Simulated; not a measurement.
Start from C in the diamond structure (space group Fd-3m, No. 227; a = 3.5538 Å). Axes: x, y, z lie along the cube axes.

It is then changed as follows: biaxial strain −2.50 %, plane normal [001], relaxed out of plane (Cartesian); in-plane vectors clamped, the third vector and the atoms free.

Method: PBEsol, PAW, cutoff 420 eV, no spin-orbit coupling.

**Question.** Give the band edges at the high-symmetry points of the new zone, measured from its valence-band maximum.

**Answer.** 
```tsv
point	valence edge (eV)	conduction edge (eV)
Γ	0.00	5.40
X	-7.01	4.30
P	-9.05	10.06
N	-2.82	8.00
M	-6.52	5.07
S	-5.40	6.14
S₀	-5.40	6.14
R	-9.08	10.41
G	-9.08	10.41
```

The gap is 3.71 eV, indirect, Γ → Γ–X (75 % along).

No phonon test of stability was made. Labels are those of the standard path for the cell's own space group.
